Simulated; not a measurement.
Starting structure for germanium (100): free slab of 6 atomic planes, H on every dangling bond of both faces.

```yaml
crystal:
  lattice:
    - [8.14587, 0.00000, 0.00000]
    - [0.00000, 4.07294, 0.00000]
    - [0.00000, 0.00000, 26.50000]
  atoms:
    - { symbol: Ge, position: [0.15321, 0.00000, 0.36415] }
    - { symbol: Ge, position: [0.84679, 0.00000, 0.36415] }
    - { symbol: Ge, position: [0.25000, 0.50000, 0.41849] }
    - { symbol: Ge, position: [0.75000, 0.50000, 0.41849] }
    - { symbol: Ge, position: [0.50000, 0.50000, 0.47283] }
    - { symbol: Ge, position: [0.00000, 0.50000, 0.47283] }
    - { symbol: Ge, position: [0.50000, 0.00000, 0.52717] }
    - { symbol: Ge, position: [0.00000, 0.00000, 0.52717] }
    - { symbol: Ge, position: [0.75000, 0.00000, 0.58151] }
    - { symbol: Ge, position: [0.25000, 0.00000, 0.58151] }
    - { symbol: Ge, position: [0.84679, 0.50000, 0.63585] }
    - { symbol: Ge, position: [0.15321, 0.50000, 0.63585] }
    - { symbol: H, position: [0.20644, 0.00000, 0.30721] }
    - { symbol: H, position: [0.79356, 0.00000, 0.30721] }
    - { symbol: H, position: [0.79356, 0.50000, 0.69279] }
    - { symbol: H, position: [0.20644, 0.50000, 0.69279] }
```

Computed with PBE (plane waves to 420 eV, PAW).

Slab: 16 atoms, 10.2 Å thick at the start with caps and adatoms (thin: gaps and levels are the slab's own); k 4x7x1, smearing 0.025 eV, dipole-corrected; all atoms relaxed; symmetry of the start imposed; no spin, no spin-orbit, no U.

Which atoms move most when this structure relaxes, how far, and what energy is gained?

the energy falls by 0.71 eV. Moves over a fifth of the largest (Å, atoms counted from 1):

```json
[
 {"atom": "H13", "Δx": "0.09", "Δy": "0.00", "Δz": "0.19"},
 {"atom": "H14", "Δx": "-0.09", "Δy": "0.00", "Δz": "0.19"},
 {"atom": "H15", "Δx": "-0.09", "Δy": "0.00", "Δz": "-0.19"},
 {"atom": "H16", "Δx": "0.09", "Δy": "0.00", "Δz": "-0.19"},
 {"atom": "Ge1", "Δx": "0.03", "Δy": "0.00", "Δz": "0.15"},
 {"atom": "Ge2", "Δx": "-0.03", "Δy": "0.00", "Δz": "0.15"},
 {"atom": "Ge11", "Δx": "-0.03", "Δy": "0.00", "Δz": "-0.15"},
 {"atom": "Ge12", "Δx": "0.03", "Δy": "0.00", "Δz": "-0.15"},
 {"atom": "Ge3", "Δx": "-0.09", "Δy": "0.00", "Δz": "-0.02"},
 {"atom": "Ge4", "Δx": "0.09", "Δy": "0.00", "Δz": "-0.02"},
 {"atom": "Ge9", "Δx": "0.09", "Δy": "0.00", "Δz": "0.02"},
 {"atom": "Ge10", "Δx": "-0.09", "Δy": "0.00", "Δz": "0.02"},
 {"atom": "Ge5", "Δx": "0.00", "Δy": "0.00", "Δz": "-0.05"},
 {"atom": "Ge6", "Δx": "0.00", "Δy": "0.00", "Δz": "0.05"},
 {"atom": "Ge7", "Δx": "0.00", "Δy": "0.00", "Δz": "0.05"},
 {"atom": "Ge8", "Δx": "0.00", "Δy": "0.00", "Δz": "-0.05"}
]
```

Path of the relaxation:

| step | E − E_final (eV) | largest force component (eV/Å) |
|---|---|---|
| 1 | 0.712 | 1.104 |
| 2 | 0.090 | 0.544 |
| 3 | 0.002 | 0.098 |
| 4 | 0.000 | 0.021 |
